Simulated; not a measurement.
A periodic model of molten Cu₁₂Au₂Te₃₄: The frame is taken from the liquid, at a set temperature of 1150 K (mean kinetic temperature of the stretch 1118 K), run with the CHGNet potential and a short-range wall. The volume is set by the preparation, not predicted. It is a model cell: composition and starting density were chosen by hand, and all elements were melted together. Levels lie close to the Fermi energy in this frame, and no moments were tried. The stretch lasted under a few ps.

```
AuCu6Te17
1.0
   11.13052     0.00000     0.00000
    0.00000    11.13052     0.00000
    0.00000     0.00000    11.13052
Cu Au Te
12 2 34
Direct
  0.23937   0.14838   0.56012
  0.82449   0.96630   0.84576
  0.80941   0.36565   0.73922
  0.14558   0.72458   0.81704
  0.75610   0.22459   0.36662
  0.33341   0.59300   0.00564
  0.60610   0.25328   0.54107
  0.14775   0.44058   0.93658
  0.29537   0.85716   0.43005
  0.86705   0.75838   0.41980
  0.16299   0.57221   0.29806
  0.95110   0.93053   0.23375
  0.53517   0.17692   0.08726
  0.54519   0.68609   0.65649
  0.73744   0.14728   0.71833
  0.77813   0.08529   0.18902
  0.01347   0.05340   0.61267
  0.48871   0.93720   0.20168
  0.61090   0.02279   0.47358
  0.20443   0.95923   0.90163
  0.50063   0.72307   0.04699
  0.39875   0.28225   0.65518
  0.83048   0.78387   0.64709
  0.01992   0.53689   0.76933
  0.09581   0.66646   0.04235
  0.41582   0.62971   0.30618
  0.50822   0.52749   0.50169
  0.54007   0.32199   0.28690
  0.95704   0.12670   0.36840
  0.65523   0.42161   0.91165
  0.80984   0.45662   0.08463
  0.19098   0.07981   0.10947
  0.07087   0.39171   0.15064
  0.39433   0.92919   0.63970
  0.35351   0.55998   0.78393
  0.12296   0.34191   0.66069
  0.09724   0.80494   0.35878
  0.64479   0.71984   0.32828
  0.86758   0.38384   0.52143
  0.27783   0.39017   0.34194
  0.19908   0.70212   0.59320
  0.70400   0.68198   0.83113
  0.96820   0.09032   0.94918
  0.00065   0.56006   0.43366
  0.86916   0.82657   0.01905
  0.56149   0.05482   0.87150
  0.31942   0.29501   0.92269
  0.33546   0.07784   0.36702
```

Method: PBE-D3(BJ), scalar-relativistic without spin-orbit coupling, PAW (unnamed code default set, large-core Te) (plane waves to 420 eV). Sampling: one k-point at (1/4, 1/4, 1/4); Fermi-Dirac width 0.1 eV; no spin polarisation. One k-point is coarse where levels lie close to the Fermi energy, as here: forces can move by some tenths of an eV/Å on a denser mesh.

Question: What static pressure (without the ions' kinetic part) does the frame have on this sampling and cutoff?

Answer: 0.04 GPa

Question: Which atoms bear the largest forces, and how large is the r.m.s. force component?

Answer: Te39 (2.36 eV/Å along [-0.70, -0.71, 0.11]), Te20 (2.24 eV/Å along [0.12, -0.42, -0.90]), Te26 (2.24 eV/Å along [-0.80, 0.33, -0.50]), Te32 (1.97 eV/Å along [0.00, 0.31, 0.95]), Te38 (1.87 eV/Å along [0.90, 0.41, 0.13]), Te44 (1.77 eV/Å along [-0.67, 0.71, 0.23]), Cu11 (1.70 eV/Å along [0.37, 0.49, -0.79]), Te27 (1.62 eV/Å along [0.45, -0.87, 0.20]). The r.m.s. component is 0.68 eV/Å.
